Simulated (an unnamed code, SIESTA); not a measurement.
An unnamed-code input for a self-consistent single point of ReTc (P-6m2, 2 atoms in the cell) (DFT, LDA (PW92), plane waves, PAW files):

Unnamed-code input:
```yaml
crystal:
  lattice:
    - [2.749300, 0.000000, 0.000000]
    - [-1.374650, 2.380964, 0.000000]
    - [0.000000, 0.000000, 4.440270]
  atoms:
    - { symbol: Tc, position: [0.666667, 0.333333, 0.000000] }
    - { symbol: Re, position: [0.000000, 0.000000, 0.500000] }
kpoints:
  mp_grid: { grid: [11, 11, 6] }
hamiltonian:
  xc: lda
  pseudopotentials: { paw: { folder: ./paw }, kind: paw }
scf:
  occupations: { method: gaussian, width: 0.2 eV }
output:
  forces: true
  eigenvalues: true
  stress: true
```

Q: Translate this input to SIESTA.

A: One input that does it (others would too):

```
# files in the folder: Tc.psml Re.psml (PseudoDojo LDA standard)
SystemName  ReTc
SystemLabel ReTc

NumberOfAtoms                2
NumberOfSpecies              2
%block ChemicalSpeciesLabel
  1 43 Tc
  2 75 Re
%endblock ChemicalSpeciesLabel
LatticeConstant              2.749300 Ang
%block LatticeVectors
     1.000000000    0.000000000    0.000000000
    -0.500000000    0.866025534    0.000000000
     0.000000000    0.000000000    1.615054741
%endblock LatticeVectors
AtomicCoordinatesFormat      ScaledCartesian
%block AtomicCoordinatesAndAtomicSpecies
     0.500000500    0.288674889    0.000000000  1
     0.000000000    0.000000000    0.807527371  2
%endblock AtomicCoordinatesAndAtomicSpecies

XC.functional                LDA
XC.authors                   PW92
PAO.BasisSize                DZP
PAO.EnergyShift              0.01 Ry
MeshCutoff                   400 Ry
%block kgrid.MonkhorstPack
   11   0   0  0.0
    0  11   0  0.0
    0   0   6  0.0
%endblock kgrid.MonkhorstPack
OccupationFunction           MP
OccupationMPOrder            0
ElectronicTemperature        200.0 meV

MaxSCFIterations             150
SCF.Mixer.Method             Pulay
SCF.Mixer.Weight             0.25
SCF.Mixer.History            6
SCF.DM.Tolerance             1.0E-04
Diag.ParallelOverK           true
WriteForces                  true
Charge.Mulliken              end
```

Basis, cutoffs, solver keys and any potentials are the target program's own. This input uses DFT, LDA PW92, numerical atomic orbitals DZP, PseudoDojo LDA standard norm-conserving potentials (rewritten from UPF to PSML). Both runs use the PW92 parametrisation of LDA, but the unnamed-code run used PAW data made for another functional, which can add to the difference in pressure. Both were run: pressure -11.60 GPa in the unnamed code and -14.70 in SIESTA. The unnamed code's pressure is the one without its finite-basis correction.

On SIESTA: the starting cell comes from a database of computed structures (which also holds hypothetical and non-ambient phases and stackings), without a prior relaxation at this level. Spin polarisation is off. Values carry the incompleteness of an atom-centred basis. With a pressure of about -15 GPa the cell is away from its equilibrium volume at this level.

On the unnamed code: the starting cell comes from a database of computed structures (which also holds hypothetical and non-ambient phases and stackings), without a prior relaxation at this level. Spin polarisation is off. With a pressure of about -12 GPa the cell is away from its equilibrium volume at this level.
